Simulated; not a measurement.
Start of a relaxation of HfO2(111)-slab (9 atoms):

```
CELL_PARAMETERS angstrom
      3.57800     0.00000     0.00000
     -1.78900     3.09864     0.00000
      0.00000     0.00000    25.30300
ATOMIC_POSITIONS crystal
  O  0.00000 0.00000 0.35568
  Hf 0.33333 0.66667 0.38454
  O  0.66667 0.33333 0.41341
  O  0.33333 0.66667 0.47114
  Hf 0.66667 0.33333 0.50000
  O  0.00000 0.00000 0.52886
  O  0.66667 0.33333 0.58659
  Hf 0.00000 0.00000 0.61546
  O  0.33333 0.66667 0.64432
```

All values below come from PBE+D3(BJ) (plane waves to 420 eV, PAW). No spin–orbit coupling. Its k-point mesh 12×12×1, Fermi–Dirac width 0.01 eV.

Held fixed: cell quantities c, alpha, beta; free forces relaxed under 0.01 eV/Å.

Problem. What does it relax into, and how much energy is released?

Solution. The energy falls by 0.344 eV, and the end has space group P-3m1, which the start had and the run cannot lower.

```
CELL_PARAMETERS angstrom
      3.44997     0.00000     0.00000
     -1.72499     2.98776     0.00000
      0.00000     0.00000    25.30300
ATOMIC_POSITIONS crystal
  O  0.00000 0.00000 0.34494
  Hf 0.33333 0.66667 0.37947
  O  0.66667 0.33333 0.41112
  O  0.33333 0.66667 0.46813
  Hf 0.66667 0.33333 0.50000
  O  0.00000 0.00000 0.53187
  O  0.66667 0.33333 0.58888
  Hf 0.00000 0.00000 0.62053
  O  0.33333 0.66667 0.65506
```
